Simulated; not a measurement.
Consider the following.

```
CELL_PARAMETERS angstrom
      2.50019     1.44349     4.48292
     -2.50019     1.44349     4.48292
      0.00000    -2.88697     4.48292
ATOMIC_POSITIONS crystal
  Ga 0.85571 0.85571 0.85571
  Ga 0.14429 0.14429 0.14429
  Ga 0.64429 0.64429 0.64429
  Ga 0.35571 0.35571 0.35571
  O  0.75000 0.44721 0.05279
  O  0.25000 0.55279 0.94721
  O  0.05279 0.75000 0.44721
  O  0.94721 0.25000 0.55279
  O  0.44721 0.05279 0.75000
  O  0.55279 0.94721 0.25000
```

Calculation: PBEsol, rigid bands (plane waves, PAW, scalar-relativistic). Cell: cell and atoms relaxed with PBEsol.

Task: What conductivity effective mass do dilute holes have at 300 K?

Result: 2.0 (x), 2.0 (y), 1.84 (z) mₑ.

Task: What conductivity effective mass do dilute electrons have at 300 K?

Result: 0.23 mₑ.

Task: And the band gap?

Result: 2.70 eV at this level; semilocal functionals usually fall short of the measured gap.

Rigid bands, one relaxation time for all states, no polarons. Spin-orbit coupling is left out; where it splits the top of the valence band it changes the hole mass and lowers the gap by about a third of the splitting.

Ga2O3 (R-3c) is not the form stable at room temperature and pressure; it is a metastable, high-pressure, high- or low-temperature or hypothetical form.
